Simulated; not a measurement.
# PBE against PBEsol: Ti3Al, Al → Lu

The parent structure is Ti₃Al (space group P6_3/mmc, No. 194; a = 5.755 Å, c = 4.655 Å).

(Cell as relaxed with PBE.)

Levels (PAW, earlier PAW set): PBE (420 eV, no SOC); PBEsol (420 eV, no SOC).

Each level relaxes its own structure.

```json
[
 {"base": "volume per atom", "PBE": "16.69 Å³", "PBEsol": "16.13 Å³"},
 {"base": "lattice parameter a", "PBE": "5.755 Å", "PBEsol": "5.687 Å"},
 {"base": "band gap", "PBE": "zero", "PBEsol": "zero"}
]
```

Modification: Lu takes the place of Al on all its sites, then cell and atoms are relaxed.

| quantity | PBE | PBEsol |
|---|---|---|
| shortest interatomic distance | 2.898 Å | ___ |
| c/a ratio | 0.768 | ___ |

Q: Predict the PBEsol column.

A: 
- shortest interatomic distance, PBEsol: 2.864 Å
- c/a ratio, PBEsol: 0.770

PBE's shortest interatomic distance lies 0.034 Å above PBEsol's (1.2 %). Neither level is exact; PBEsol is the comparison here, not a measurement.

Stability against distortions was not tested. As relaxed here, LuTi3 is a hypothetical phase, not in the database extracts checked. The final runs are not spin-polarised.
